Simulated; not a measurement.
Here is the system:

```xyz
2
Lattice="0.0000 2.8296 2.8296 2.8296 0.0000 2.8296 2.8296 2.8296 0.0000" Properties=species:S:1:pos:R:3 pbc="T T T"
Ga     0.0000     0.0000     0.0000
As     1.4148     1.4148     1.4148
```

Computed with HSE06 with spin-orbit coupling, rigid bands (plane waves, PAW). Geometry: cell and atoms relaxed with PBEsol.

### Question
What conductivity effective mass do dilute holes have at 300 K?

### Answer
0.39 mₑ.

### Question
What conductivity effective mass do dilute electrons have at 300 K?

### Answer
0.069 mₑ.

### Question
And the band gap?

### Answer
1.28 eV at this level.

Rigid bands, one relaxation time for all states, no polarons. Geometry: cell and atoms relaxed with PBEsol.
